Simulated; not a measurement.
Unnamed-code run on Nb3Sn (Pm-3n, 8 atoms in the cell): self-consistent single point.

Method of the run: PBEsol, PAW files made with PBE (plane waves; the unnamed code).

```
Nb3Sn
1.0
    5.30433     0.00000     0.00000
    0.00000     5.30433     0.00000
    0.00000     0.00000     5.30433
Nb Sn
6 2
Cartesian
  1.32608   0.00000   2.65216
  3.97825   0.00000   2.65216
  2.65216   3.97825   0.00000
  2.65216   1.32608   0.00000
  0.00000   2.65216   3.97825
  0.00000   2.65216   1.32608
  0.00000   0.00000   0.00000
  2.65216   2.65216   2.65216
```

Reference input (self-consistent single point, DFT, PBE, plane waves, PAW files): kpoints.mp_grid.grid = 5 5 5; hamiltonian.xc = pbe; hamiltonian.pseudopotentials = {kind: paw} (the program's default PAW files); scf.occupations.method = fermi_dirac; scf.occupations.width = 0.1 eV. This run's input differs from it in these lines:

Unnamed-code input:
```diff
@@ -17,3 +17,3 @@
 hamiltonian:
-  xc: pbe
+  xc: pbesol
   pseudopotentials: { paw: { folder: ./paw }, kind: paw }
```

The program printed (abridged):

```
SCF iter   1: F=—  HF=-38877.502122 eV  |F-HF|=—  |Δ(HF+E_count)|=         —  Δρ=6.89e-2  dr2=7.76e0  ethr=3.10e-3  ⟨swp⟩=6.0  Hψ=2485  notcnv=0  defer=2
all-band conjugate gradients solve this SCF's bands
preconditioner: auto → Kerker (q_TF=auto, 2.577 Å⁻¹)
SCF iter   2: F=—  HF=-38875.377869 eV  |F-HF|=—  |Δ(HF+E_count)|=    2.12e0  Δρ=4.05e-2  dr2=2.56e0  ethr=3.10e-3  ⟨swp⟩=2.3  Hψ=1169  notcnv=0  defer=9
   [... lines left out ...]
SCF iter   5: F=—  HF=-38874.438614 eV  |F-HF|=—  |Δ(HF+E_count)|=   1.68e-3  Δρ=3.51e-4  dr2=3.62e-4  ethr=3.74e-6  ⟨swp⟩=2.2  Hψ=1026  notcnv=0  defer=8
SCF iter   6: F=—  HF=-38874.438499 eV  |F-HF|=—  |Δ(HF+E_count)|=   1.15e-4  Δρ=5.22e-5  dr2=4.27e-6  ethr=3.42e-7  ⟨swp⟩=2.0  Hψ=924  notcnv=0  defer=8
SCF iter   7: F=—  HF=-38874.438649 eV  |F-HF|=—  |Δ(HF+E_count)|=   1.50e-4  Δρ=7.43e-6  dr2=4.04e-8  ethr=9.43e-11  ⟨swp⟩=7.9  Hψ=3228  notcnv=0
SCF iter   8: F=-38874.438649 eV  HF=-38874.438649 eV  |F-HF|=2.18e-11  |Δ(HF+E_count)|=   5.45e-9  Δρ=8.68e-7  dr2=6.07e-10  ethr=3.81e-11  ⟨swp⟩=2.1  Hψ=2031  notcnv=0
SCF 1 converged in 8 iterations: F = -38874.438649 eV  dr2 = 6.07e-10
Free energy (F): -38874.438649 eV
Internal energy: -38874.097928 eV  (E = F + TS)
E sigma→0 (E₀):  -38874.268288 eV
Entropy (-TS):   -0.340722 eV (-42.590 meV/atom)
Fermi energy:    16.938013 eV
--- Forces (eV/Å), atoms counted from 1 ---
  atom   1  Nb    -0.00000000     0.00000000     0.00000000
   [... zero for the other atoms too ...]
--- Stress (GPa, compression-positive) ---
       -4.107202      -0.000000      -0.000000
        0.000000      -4.107202       0.000000
        0.000000       0.000000      -4.107202
  P = ⅓ Tr σ = -4.1072 GPa (-41.072 kbar)
  The stress holds the Pulay correction. Without it, at fixed plane waves, as pw.x and ABINIT print it: P = -4.1194 GPa
```

The run converged in 8 iterations. Against the reference run the pressure goes from 1.60 to -4.11 GPa.

The starting cell comes from a database of computed structures (which also holds hypothetical and non-ambient phases and stackings), without a prior relaxation at this level. Its lattice was rescaled by a random factor within 2.5 % of one. Spin polarisation is off. With a pressure of about -4 GPa the cell is away from its equilibrium volume at this level. The unnamed code's pressure includes its estimate of the finite-basis (Pulay) stress.
